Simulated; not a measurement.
Structures of equal composition on the (111) surface of germanium: Si on one of 1 atoms of the third shell, Cl on every dangling bond; Si on all surface atoms, Cl on every dangling bond; Si on all atoms bonded under the surface atoms, Cl on every dangling bond. The slabs share one bottom face, and each structure is named by its start. These are constructed structures in small cells; real faces may alloy, dewet or reconstruct in larger ones, and not all known structures of the face are among them. Slabs of about 15 Å with all that they carry, Fermi-Dirac smearing of 0.025 eV. Bottom of the slabs: built like the top, H on every dangling bond, free. Relaxed from the named starts with such symmetry as they have, on meshes of like density; energies extrapolated to zero smearing; no spin-orbit coupling, no U. Spin-polarised runs, if any, are marked in brackets, and their order is one that fits the cell; the others ran without spin.

All values below come from PBE (plane waves to 420 eV, PAW).

### Question
Put the candidates in order of energy per 1x1 cell, lowest first, for PBE.

### Answer
Si on all surface atoms, Cl on every dangling bond (0.000 eV), Si on one of 1 atoms of the third shell, Cl on every dangling bond (0.336 eV), Si on all atoms bonded under the surface atoms, Cl on every dangling bond (0.348 eV)
